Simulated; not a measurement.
Base system: V₃Ga in the A15 (Cr3Si type) structure (space group Pm-3n, No. 223; a = 4.723 Å; a cell from a computed database, its experimental status unchecked).

Calculations: plane-wave PAW DFT at the PBEsol level (unnamed code 420 eV), no spin-orbit coupling.

Before the change:

- Volume per atom: 13.17 Å³

Perturbation: Sb takes the place of Ga on all its sites, then cell and atoms are relaxed.

Tabulated Pauling electronegativity and covalent radius: Ga 1.81, 1.22 Å; Sb 2.05, 1.39 Å.

**Question.** How does this affect the volume per atom?

**Answer.** The volume per atom increases by 1.28 Å³ (13.17 Å³ → 14.45 Å³).

No phonon test of stability was made. Starting moments died away, wholly or in part, for Ga → Sb and the base; another magnetic solution may exist. All final runs are without spin polarisation.
